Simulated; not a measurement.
## Li2O2 (P6₃/mmc, No. 194)

Level of theory: PBE0 (plane waves, PAW).

Settings: plane-wave cutoff 460 eV, 9×9×4 k mesh (along the axes of the cell as run), Fermi–Dirac smearing 0.01 eV, scalar-relativistic PAW data made under PBE.

Cell (relaxed at this level):

```cif
data_Li4O4
_chemical_formula_sum 'Li4 O4'
_space_group_name_H-M_alt 'P63/mmc'
_space_group_IT_number 194
_space_group_name_Hall '-P 6c 2c'
_cell_length_a 3.11683
_cell_length_b 3.11683
_cell_length_c 7.60799
_cell_angle_alpha 90.000
_cell_angle_beta 90.000
_cell_angle_gamma 120.000
loop_
_atom_site_label
_atom_site_type_symbol
_atom_site_symmetry_multiplicity
_atom_site_Wyckoff_symbol
_atom_site_fract_x
_atom_site_fract_y
_atom_site_fract_z
_atom_site_occupancy
Li1 Li 2 c 0.33333 0.66667 0.25000 1
Li2 Li 2 a 0.00000 0.00000 0.00000 1
O1 O 4 f 0.66667 0.33333 0.15167 1
```

```yaml
band_gap: 5.46 eV
smallest_direct_gap_on_the_k_points_sampled: 5.46 eV
```

Note: the relaxation could not lower the start's symmetry, so the cell can be a saddle point above a distorted one.
